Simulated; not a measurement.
# What tensor shear ε_yz = −2.36 % does to SiSe2

Take SiSe$_{2}$ (space group Ibam, No. 72; a = 6.299 Å, b = 9.307 Å, c = 5.856 Å; made of chains) as the base. Axes: x, y, z lie along a, b, c of the conventional cell.

The change: a pure shear with ε_yz = ε_zy = -0.0236, atoms relaxed at fixed cell.

All numbers come from PBEsol (plane waves to 420 eV, PAW, no spin-orbit coupling), earlier PAW set. k-mesh 8×8×8 (Γ-centred); smearing 0.05 eV (Fermi–Dirac).

The space group changes from Ibam (No. 72) to C2/c (No. 15) and the energy goes up by 0.6 meV/atom. The pressure (mean of the normal stresses, compression positive) is nearly the same (0.00 GPa against 0.05 GPa) and the band gap rises by 0.02 eV (1.66 eV → 1.68 eV). The gap of the sheared cell is indirect, from a point on the line Γ–C (0.89 of the way to C) to Y₂, and the smallest direct gap increases by 0.02 eV to 1.74 eV. The electron mass changes from 0.62 mₑ along a, 0.44 mₑ along b, 1.3 mₑ along c (at X) to 0.64 mₑ along x, 0.45 mₑ along y, 1.4 mₑ along z (at Y₂) and the largest internal atomic displacement is 0.053 Å. The stress (xx, yy, zz, yz, xz, xy; compression positive) amounts to (0.00, 0.05, 0.11, 0.16, 0.00, 0.00) GPa.

Final structure:

```yaml
crystal:
  lattice:
    - [-3.14954, 4.58432, 2.81814]
    - [3.14954, -4.72252, 3.03778]
    - [3.14954, 4.72252, -3.03778]
  atoms:
    - { symbol: Se, position: [0.86265, 0.78563, 0.66651] }
    - { symbol: Se, position: [0.36265, 0.69614, 0.07702] }
    - { symbol: Se, position: [0.63735, 0.30386, 0.92298] }
    - { symbol: Se, position: [0.13735, 0.21437, 0.33349] }
    - { symbol: Si, position: [0.75000, 0.74954, 0.99954] }
    - { symbol: Si, position: [0.25000, 0.25046, 0.00046] }
```

The cells carry an imposed strain or load. Masses are band curvatures over ±0.01 Å⁻¹ around the edge. No phonon test of stability was made. No dispersion term is included in the PBEsol runs. k-point labels follow each cell's own Brillouin zone.

The program is a first-principles code.
